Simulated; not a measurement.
An input (PBE (PAW, no spin-orbit coupling), earlier PAW set):

Input:
```yaml
crystal:
  lattice:
    - [3.9665408981, 0, 0]
    - [0, 3.9665408981, 0]
    - [0, 0, 3.9665408981]
  atoms:
    - { symbol: Pb, position: [0, 0, 0] }
    - { symbol: Ti, position: [0.5, 0.5, 0.5] }
    - { symbol: O, position: [0, 0.5, 0.5] }
    - { symbol: O, position: [0.5, 0.5, 0] }
    - { symbol: O, position: [0.5, 0, 0.5] }
basis: { ecutwfc: 420, ecutrho_ratio: 4, xc_grid: 2, fft_grid_basis: typed }
kpoints: { mp_grid: { grid: [8, 8, 8] } }
hamiltonian:
  xc: pbe
  dispersion: none
  pseudopotentials: { paw: { folder: ./paw }, kind: paw }
scf: { occupations: { method: fermi_dirac, width: 0.05 }, convergence: { dr2_threshold: 0.0000000005 } }
output: { forces: true, stress: true }
checkpoint: { write: state.ck, write_every: 1000 }
```

### Question
Which symmetry and how many k-points will the program report, and about how many plane waves at Γ?

### Answer
Space group Pm-3m (ITA 221) with 48 operations, k-points 35 of 512, and 1213 plane waves at Γ.

Stability against distortions was not tested. The final runs are not spin-polarised. The cell is PbTiO$_{3}$ in the cubic perovskite structure (space group Pm-3m, No. 221). Many cubic perovskites are stable only at high temperature; tilts and polar distortions were not tested. This is not the structure that PbTiO3 has at room temperature and ambient pressure.
